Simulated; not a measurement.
A hypothetical phase is included: elements placed on a structure type, which no database files for this compound.

By PBEsol, the system below comes out a metal.

Crystal: Zn (Fd-3m, diamond, not sure to be the ambient phase, 2 atoms a cell, 23.2 Å³ an atom); planes in its conventional cell.

Calculation: PBEsol (plane waves, PAW).

G/A = (e²/h) × open channels of both spins per area, as a mean over 0.1 eV about the Fermi level, without spin-orbit coupling, for the cells as given.

```csv
plane,area (Å²),G/A (10¹⁵ S/m²)
(111),14.1,0.74
(110),23.0,___
(001),16.3,___
```

**Question.** Fill in the missing entries.

**Answer.** 
- (110), G/A (10¹⁵ S/m²): 0.71
- (001), G/A (10¹⁵ S/m²): 0.79
